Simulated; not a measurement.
Step 1 of the relaxation of Sr vacancy + Al on the Sr site + Al on the Sr site in rock-salt SrO, charge 0: positions (Å) and forces (eV/Å). All values below come from PBE, PAW (plane waves to 420 eV). 2×2×2 shifted k-points, no spin polarisation. The relaxation began from host sites, with small random moves.

```
63
Lattice="10.3905 0.0000 0.0000 0.0000 10.3905 0.0000 0.0000 0.0000 10.3905" Properties=species:S:1:pos:R:3:forces:R:3 pbc="T T T"
Al    -0.0141     2.5964     2.6559   -0.5843   -0.4614   -1.0195
Al     2.6155     0.0511     2.5718   -0.4404   -0.0802   -0.7486
Sr     2.6268     2.5929     0.0522   -0.9132   -0.6866   -0.4908
O     -0.0273    -0.0534     2.5998    1.6823    1.7412    1.1438
O      0.0091     2.5756     0.0551    0.0853    1.2031    1.6026
O      2.6014     0.0112    -0.0588    1.1591    0.0921    1.8296
O      2.6486     2.5695     2.5832   -1.0382   -1.2768    0.4859
Sr    -0.0049    -0.0188     5.2520   -0.1185   -0.0877   -0.0565
Sr     0.0059     2.5959     7.7863   -0.0815   -0.7681    1.0057
Sr     2.6048     0.0048     7.7953   -0.7625   -0.1082    0.8682
Sr     2.6064     2.5958     5.1947    0.0396   -0.0206    0.2004
O     -0.0050    -0.0063     7.7970    0.1747    0.2590   -1.7922
O     -0.0120     2.6523     5.1737    0.2147   -0.2405   -1.6713
O      2.6509     0.0079     5.2216   -0.2185    0.1515   -1.4269
O      2.6037     2.6028     7.7970   -0.0058    0.0743   -0.3043
Sr     0.0077     5.1934     0.0042   -0.0772    0.2505   -0.1026
Sr     0.0404     7.8295     2.6227   -0.2806    0.5213   -1.1131
Sr     2.6015     5.1896     2.6035   -0.0944    0.1724   -0.1974
Sr     2.6044     7.7957    -0.0052   -0.9710    0.6970   -0.0705
O     -0.0056     5.2023     2.5969    0.1831   -1.4482    0.3106
O      0.0505     7.7761     0.0277   -0.0260   -1.5741    0.1241
O      2.5983     5.1998     0.0077    0.2010   -0.1555    0.2308
O      2.5618     7.7671     2.6382    0.4100    0.9209    0.0361
Sr    -0.0018     5.1959     5.1865   -0.0834    0.2701    0.2014
Sr     0.0065     7.7920     7.7867   -0.0780    0.7436    1.0736
Sr     2.5936     5.1921     7.8002   -0.0426    0.1026    0.1423
Sr     2.5960     7.7853     5.1907    0.0555    0.0793    0.2254
O      0.0078     5.1941     7.7885    0.0071   -0.2452   -0.2224
O      0.0031     7.7861     5.1902    0.0910   -0.0312   -0.0858
O      2.5903     5.1914     5.1917    0.0363   -0.1491   -0.2290
O      2.5958     7.7851     7.7888    0.2218   -0.0659   -0.2288
Sr     5.1988    -0.0051    -0.0065    0.2480   -0.0411   -0.1818
Sr     5.1891     2.5929     2.6021    0.3116   -0.0826   -0.1563
Sr     7.8234    -0.0253     2.5526    0.6643   -0.0221   -0.7121
Sr     7.7985     2.5965     0.0070    0.7158   -0.8956   -0.1481
O      5.1929     0.0040     2.6053   -1.5246    0.1309    0.1109
O      5.1980     2.5892     0.0017   -0.0807    0.1891    0.2722
O      7.7549    -0.0279     0.0371   -1.4884    0.1582    0.0758
O      7.8066     2.5407     2.6109    1.1385    0.4050    0.2564
Sr     5.2020    -0.0033     5.1903    0.2004   -0.1226    0.2044
Sr     5.1887     2.6004     7.7873    0.1455   -0.1173    0.2176
Sr     7.7998    -0.0056     7.7915    0.6885   -0.0600    0.9781
Sr     7.7927     2.6035     5.1884   -0.0755   -0.1797    0.1834
O      5.1959    -0.0011     7.8018   -0.1586    0.0286   -0.2496
O      5.2013     2.5910     5.1965   -0.1361    0.0681   -0.2478
O      7.7841    -0.0007     5.1932    0.0151    0.0897   -0.1266
O      7.7848     2.5940     7.7911    0.0438    0.2139   -0.2346
Sr     5.1963     5.2018    -0.0061    0.0981    0.0242   -0.1321
Sr     5.1970     7.7982     2.5906    0.0838    0.0209   -0.0510
Sr     7.7953     5.1905     2.5904    0.0912    0.1937   -0.1434
Sr     7.7855     7.7943     0.0050    0.9818    0.7796   -0.1366
O      5.2041     5.1957     2.5991   -0.1779   -0.1818    0.0683
O      5.2012     7.7861     0.0008   -0.1243   -0.1516    0.1369
O      7.7946     5.1869    -0.0028   -0.1626   -0.1177    0.1420
O      7.7961     7.7960     2.5898   -0.1734   -0.2141    0.2926
Sr     5.1963     5.1866     5.1932    0.0962    0.1990    0.1751
Sr     5.1967     7.7926     7.8017    0.0704    0.0766    0.0323
Sr     7.7864     5.1999     7.7888    0.1010    0.0629    0.1813
Sr     7.7990     7.7923     5.2018   -0.0309    0.0714    0.0398
O      5.1974     5.1867     7.7944   -0.0554   -0.0110   -0.0905
O      5.1963     7.7909     5.1865   -0.0853   -0.0308   -0.0966
O      7.7944     5.2040     5.1936   -0.0080   -0.1565   -0.1391
O      7.7852     7.7903     7.7889   -0.1573   -0.2072   -0.2414
```

The cell's energy here lies 9.81 eV above the relaxed end, reached after 13 steps.
